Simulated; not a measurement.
**Amorphous carbon (C₁₀₀)**

A CHGNet melt-quench gave the starting glass, which DFT then relaxed. The hot cell started wider than the set density and was brought back towards it in steps. It is the lowest in DFT energy of 2 quenches. It is a model cell: composition and starting density were chosen by hand, and all elements were melted together. The geometry includes D3(BJ) dispersion. It was annealed in between by ab initio MD, 121 steps of 1.0 fs from 2475 K.

Computed with PBE-D3(BJ), scalar-relativistic without spin-orbit coupling (plane waves to 420 eV, PAW). Geometry, pressure, stress and energy are those of the PBE run. Its sampling: a 2×2×2 Γ-centred mesh; Fermi-Dirac width 0.05 eV; no spin polarisation. The levels at the Fermi energy are partly filled. A closed spacing in one fast-quenched cell at PBE doesn't show the material to be a metal.

```json
{
 "number_of_atoms_in_the_cell": "100",
 "Density (volume relaxed, with D3(BJ))": "2.37 g/cm³",
 "volume_per_atom": "8.42 Å³",
 "Pressure on a 2×2×2 Γ-centred mesh": "-0.09 GPa",
 "Largest force and stress component on that mesh (the relaxation ran on one k-point at (1/4, 1/4, 1/4))": "0.18 eV/Å and 5.3 GPa",
 "Energy relative to graphite (lowest mix at this level among the phases computed, not always the ambient ones)": "0.687 eV/atom",
 "Gap on a 2×2×2 Γ-centred mesh (PBE)": "within the smearing (under twice its width)"
}
```

Bonds are counted up to C-C 1.80 Å.

```yaml
Mean coordination of C: 3.22 (78 with 3, 22 with 4)
Mean C-C bond: 1.479 Å (spread 0.077 Å, 161 counted)
Bond angle at C: mean 115.3°, spread 12.6°
```

Its density started from a set value of 3.27 g/cm³. The simulated quench (nominally 820 K/ps over its main leg) is rapid and tends to freeze in more defects than a deposited or slowly cooled glass has. Values belong to this one cell and scatter from quench to quench. The volume was free in the relaxation, at fixed shape. Stress components on the final sampling reach 5.3 GPa. On a 2×2×2 Γ-centred mesh force components of up to 0.18 eV/Å stay, since the relaxation ran on one k-point at (1/4, 1/4, 1/4).
